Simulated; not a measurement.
## ZrB2 (P6/mmm): the defect Zr vacancy

All values below come from PBE, PAW (plane waves to 420 eV). Details: 108-site cell; 4×3×4 shifted k-points; start: the Zr site; energies good to tenths of an eV; the relaxation kept the symmetry of the starting site; flagged in the runs: a host that isn't quite at rest in this cell.

Neighbours after relaxation, in Å: of the emptied site: B 2.52, B 2.52, B 2.52, B 2.52, B 2.52, B 2.52, B 2.52, B 2.52 (the shell may go on).

Formation energies E_f are those of the neutral cell. Chemical conditions: B-rich (Δμ(Zr) = -3.06 eV; only phases computed here count, gases as isolated molecules at 0 K); Zr-rich (Δμ(Zr) = 0.00 eV; only phases computed here count, gases as isolated molecules at 0 K). Reference phases: Zr: hcp Zr.

| charge | moment (μB) | largest move off a lattice site (Å) | E_f, B-rich (eV) | E_f, Zr-rich (eV) |
|---|---|---|---|---|
| 0 | not spin-polarised | 0.04 | 2.21 | 5.27 |

Flagged in the runs: a host that isn't quite at rest in this cell.

All states together cost about 30 core-minutes (a rough figure).
